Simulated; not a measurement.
A periodic cell of Li2O (antifluorite) whose third vector is tilted, so that it holds one planar fault; atoms relaxed along the normal.

```xyz
30
Lattice="4.6262 0.0000 0.0000 0.0000 3.2712 0.0000 0.0000 1.0904 16.3561" Properties=species:S:1:pos:R:3 pbc="T T T"
O      0.0000     0.0000    15.2971
Li     1.1566     0.0000     1.0744
Li     3.4697     0.0000     1.0744
O      2.3131     1.6356     1.0590
Li     3.4697     1.6356    15.2817
Li     1.1566     1.6356    15.2817
O      0.0000     0.0000     2.6005
Li     1.1566     0.0000     4.2039
Li     3.4697     0.0000     4.2039
O      2.3131     1.6356     4.2129
Li     3.4697     1.6356     2.6139
Li     1.1566     1.6356     2.6139
O      0.0000     0.0000     5.7911
Li     1.1566     0.0000     7.3829
Li     3.4697     0.0000     7.3829
O      2.3131     1.6356     7.3851
Li     3.4697     1.6356     5.7950
Li     1.1566     1.6356     5.7950
O      0.0000     0.0000     8.9710
Li     1.1566     0.0000    10.5611
Li     3.4697     0.0000    10.5611
O      2.3131     1.6356    10.5650
Li     3.4697     1.6356     8.9732
Li     1.1566     1.6356     8.9732
O      0.0000     0.0000    12.1432
Li     1.1566     0.0000    13.7422
Li     3.4697     0.0000    13.7422
O      2.3131     1.6356    13.7556
Li     3.4697     1.6356    12.1522
Li     1.1566     1.6356    12.1522
```

k-points: Γ-centred 6×8×2 mesh; occupations: Fermi-Dirac, 0.050 eV; spin polarisation not allowed. Scalar-relativistic, no spin-orbit coupling.

### Question
By how much is the crystal slipped, and what fault energy does PBE give against the unslipped cell?

### Answer
On the {110} plane the upper crystal moved by 4/12 of 1/2<110>, a shift of (0.00, 1.09) Å; the fault energy is 1970 mJ/m² at the held height of the stack.
